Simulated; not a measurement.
# Ga(N,P): Ga₈N₇P

A 16-atom cell of Ga(N,P) started in the wurtzite structure, site fractions N 0.875, P 0.125, short-range order -0.14 among the nearest mixed sites (0 is random, a negative value favours unlike neighbours), space group Pm at the end.

The mixing enthalpy is taken against the end members in the wurtzite type (which need not be the stable form of GaP), relaxed in the same cell and mesh.

Level of theory: PBE (plane waves to 420 eV, PAW). Spin–orbit coupling is left out; PBE gaps are too small against experiment. Its k-point mesh 3×4×4, Fermi–Dirac width 0.01 eV.

The volume per atom is 12.70 Å³. The Ga–N bonds (within 1.22 times the sum of covalent radii) is 1.992 Å on average, from 1.943 to 2.028 (28) and the Ga–P bonds (within 1.22 times the sum of covalent radii) comes out as 2.268 Å on average, from 2.253 to 2.295 (4). The mixing enthalpy per site of the mixed sublattice is 185 meV and the departure of the mean lattice parameter from Vegard's line is under 0.15 %, inside the noise of the relaxations. The PBE gap over the mesh and listed points off it is 1.06 eV.

```
CELL_PARAMETERS angstrom
      6.61610     0.00000     0.00000
      0.00000     5.71204     0.00408
      0.00000     0.00378     5.37889
ATOMIC_POSITIONS crystal
  Ga 0.99683 0.33283 0.00680
  Ga 0.50317 0.33283 0.00680
  Ga 0.25000 0.83395 0.94278
  Ga 0.75000 0.83284 0.00673
  Ga 0.25000 0.21192 0.50937
  Ga 0.75000 0.15524 0.50659
  Ga 0.52757 0.64996 0.50955
  Ga 0.97243 0.64996 0.50955
  N  0.98807 0.33135 0.37858
  N  0.51193 0.33135 0.37858
  P  0.25000 0.83670 0.36938
  N  0.75000 0.83333 0.37608
  N  0.25000 0.18351 0.87593
  N  0.75000 0.16283 0.88108
  N  0.50991 0.66071 0.87509
  N  0.99009 0.66071 0.87509
```
